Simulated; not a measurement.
Polymorphs of TiO2, PBEsol, rigid bands; geometry: cell and atoms relaxed with PBEsol.
- P4_2/mnm, primitive cell of 6: a = b = 4.5912 Å, c = 2.9390 Å, α = β = γ = 90.00°
- I4_1/amd, primitive cell of 6: a = b = c = 5.470 Å, α = β = 139.69°, γ = 58.33°
- Pbcn, primitive cell of 12: a = 4.538 Å, b = 5.495 Å, c = 4.879 Å, α = β = γ = 90.00°

```csv
Space group,volume per atom (Å³),band gap,electron conductivity mass,hole conductivity mass,"Seebeck coefficient, n-type 1e19 cm⁻³"
P4_2/mnm,10.3,1.87 eV,1.00 mₑ,…,-516 μV/K
I4_1/amd,11.3,…,0.60 mₑ,1.66 mₑ,-279 μV/K
Pbcn,10.1,2.66 eV,2.8 mₑ,…,-552 μV/K
```

### Question
Some entries are withheld; supply them.

### Answer

- P4_2/mnm, hole conductivity mass: 2.2 mₑ
- I4_1/amd, band gap: 2.11 eV
- Pbcn, hole conductivity mass: 1.66 mₑ

Masses are for dilute carriers at 300 K, harmonic means over directions unless an axis is named. Seebeck coefficients are for the stated density at 300 K, with one relaxation time for all states and whether or not that doping can be reached. Spin-orbit coupling is left out.

TiO2 (I4_1/amd) is not the form stable at room temperature and pressure; it is a metastable, high-pressure, high- or low-temperature or hypothetical form. TiO2 (Pbcn) is not the form stable at room temperature and pressure; it is a metastable, high-pressure, high- or low-temperature or hypothetical form.
